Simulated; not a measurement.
**Effect of tensor shear ε_xy = +2.00 % on BaTe**

The parent structure is BaTe in the rock salt structure (space group Fm-3m, No. 225; a = 7.0644 Å). Axes: x, y, z lie along the cube axes.

Perturbation: tensor shear ε_xy = +2.00 % (engineering shear γ = 0.0400); the atoms relax in the strained cell.

The values are results of PBE (plane waves to 420 eV, PAW, spin-orbit coupling left out), not measurements. k-mesh 8×8×8 (Γ-centred); smearing 0.05 eV (Fermi–Dirac).

- Volume per atom: 44.05 Å³ (base 44.07 Å³)
- Space group: Immm (No. 71) (base Fm-3m (No. 225))
- Shortest interatomic distance: 353.2 pm (base 353.2 pm)
- Energy relative to the base (free energy F): +2.5 meV/atom
- Pressure (mean of the normal stresses, compression positive): 0.00 GPa (base 0.00 GPa)
- Band gap: 1.58 eV (base 1.66 eV)
- Gap character: indirect, Γ → X
- Smallest direct gap: 1.92 eV (base 2.01 eV)
- Valence-band top at Γ (three highest levels, from the VBM): 0.00, -0.07, -0.13 eV (base 0.00, 0.00, 0.00 eV)
- Stress (xx, yy, zz, yz, xz, xy; compression positive): (0.00, 0.00, -0.02, 0.00, 0.00, -0.45) GPa

Cost of the whole job for the changed cell (relaxation, final SCF and bands): roughly 30 core-seconds.

Spin-orbit coupling, missing from the scalar runs, can matter with Te. No phonon test of stability was made. Labels are those of the standard path for the cell's own space group.

The program is a code for electronic structure.
